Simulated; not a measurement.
# CoSi (P2_13): the defect B on the Si site

The numbers are results of PBE, PAW (plane waves to 420 eV), not measurements. Details: 64-site cell; 4×4×4 shifted k-points; start: the Si site; no Hubbard U; energies good to tenths of an eV; the relaxation kept the symmetry of the starting site; flagged in the runs: a host that isn't quite at rest in this cell.

Neighbours after relaxation, in Å: of the B atom: Co 2.19, Co 2.19, Co 2.19, Co 2.26, Co 2.46, Co 2.46, Co 2.46.

```tsv
charge	moment (μB)	point group	largest move off a lattice site (Å)
0	not spin-polarised	C3	0.14
```

Point groups are those of the whole cell at tolerances of 0.03 and 0.1 Å ("near" where only the looser one holds); none is given for unsettled states.

Flagged in the runs: a host that isn't quite at rest in this cell.

All states together cost about 50 core-minutes (a rough figure).
